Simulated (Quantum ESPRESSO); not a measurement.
Quantum ESPRESSO run on CdSe (P6_3mc, 8 atoms in the cell): self-consistent single point.

Level of theory: PBE, GBRV 1.5 ultrasoft (PBE) pseudopotentials (plane waves; Quantum ESPRESSO).

```xyz
8
Lattice="4.3697 0.0000 0.0000 -2.1848 3.7843 0.0000 0.0000 0.0000 14.3052" Properties=species:S:1:pos:R:3 pbc="T T T"
Cd     0.0000     0.0000     0.0000
Cd     0.0000     0.0000     7.1526
Cd     2.1848     1.2614    10.7315
Cd     0.0000     2.5228     3.5789
Se     0.0000     0.0000    11.6181
Se     0.0000     0.0000     4.4655
Se     2.1848     1.2614     8.0580
Se     0.0000     2.5228     0.9054
```

Reference input (self-consistent single point, DFT, PBE, plane waves, GBRV 1.5 ultrasoft (PBE) pseudopotentials): ecutwfc = 40 Ry; ecutrho = 200 Ry; occupations = smearing; smearing = gaussian; degauss = 0.019992 Ry; potentials = {Cd: cd_pbe_v1.uspp.F.UPF, Se: se_pbe_v1.uspp.F.UPF}; K_POINTS = automatic 5 5 2 0 0 0; conv_thr = 1e-10 Ry. This run's input differs from it in these lines:

```diff
@@ -18,3 +18,3 @@
     smearing = 'gaussian'
-    degauss = 0.019992
+    degauss = 0.002205
 /
@@ -36,3 +36,3 @@
 K_POINTS {automatic}
-5 5 2  0 0 0
+6 6 2  0 0 0
```

The program printed (abridged):

```
     Self-consistent Calculation

     iteration #  1     ecut=    40.00 Ry     beta= 0.70

     Threshold (ethr) on eigenvalues was too large:
     Diagonalizing with lowered threshold

     negative rho (up, down):  8.506E-02 0.000E+00

     total energy              =    -633.50958469 Ry
     estimated scf accuracy    <       0.36574952 Ry

     iteration #  2     ecut=    40.00 Ry     beta= 0.70

     negative rho (up, down):  8.734E-02 0.000E+00

     total energy              =    -633.63421343 Ry
     estimated scf accuracy    <       0.18709013 Ry

     iteration #  3     ecut=    40.00 Ry     beta= 0.70

     negative rho (up, down):  8.803E-02 0.000E+00

     total energy              =    -633.66990644 Ry
     estimated scf accuracy    <       0.00207137 Ry

   [... 8 blocks of this kind left out ...]

     iteration # 12     ecut=    40.00 Ry     beta= 0.70

     negative rho (up, down):  8.810E-02 0.000E+00

     total energy              =    -633.67087724 Ry
     estimated scf accuracy    <          3.1E-10 Ry

     iteration # 13     ecut=    40.00 Ry     beta= 0.70

     negative rho (up, down):  8.810E-02 0.000E+00
     End of self-consistent calculation

     the Fermi energy is     4.8702 ev

!    total energy              =    -633.67087724 Ry
     estimated scf accuracy    <          7.4E-12 Ry
     smearing contrib. (-TS)   =      -0.00000000 Ry
     internal energy E=F+TS    =    -633.67087724 Ry

     convergence has been achieved in  13 iterations

     negative rho (up, down):  8.810E-02 0.000E+00

     Forces acting on atoms (cartesian axes, Ry/au):

     atom    1 type  1   force =     0.00000000    0.00000000   -0.00014677
     atom    2 type  1   force =     0.00000000    0.00000000   -0.00014677
     atom    3 type  1   force =     0.00000000    0.00000000    0.00032101
     atom    4 type  1   force =     0.00000000   -0.00000000    0.00032101
     atom    5 type  2   force =     0.00000000    0.00000000    0.00297227
   [... lines left out ...]
     Total force =     0.006142     Total SCF correction =     0.000003
   [... lines left out ...]

     negative rho (up, down):  8.810E-02 0.000E+00
          total   stress  (Ry/bohr**3)                   (kbar)     P=        2.66
   0.00002048   0.00000000   0.00000000            3.01        0.00        0.00
   0.00000000   0.00002048   0.00000000            0.00        3.01        0.00
   0.00000000   0.00000000   0.00001323            0.00        0.00        1.95

   JOB DONE.
```

The run converged in 13 iterations. Against the reference run the free energy falls by 2.0 meV/atom, the pressure hardly changes (0.30 to 0.27 GPa) and the largest force hardly changes (0.079 to 0.081 eV/Å).

The starting cell was generated: these elements placed on a structure prototype, without a prior relaxation; it need not be a known phase or ordering of this composition. Its lattice was rescaled by a random factor within 2.5 % of one.

Cost on one core of a shared machine: roughly 2 min.
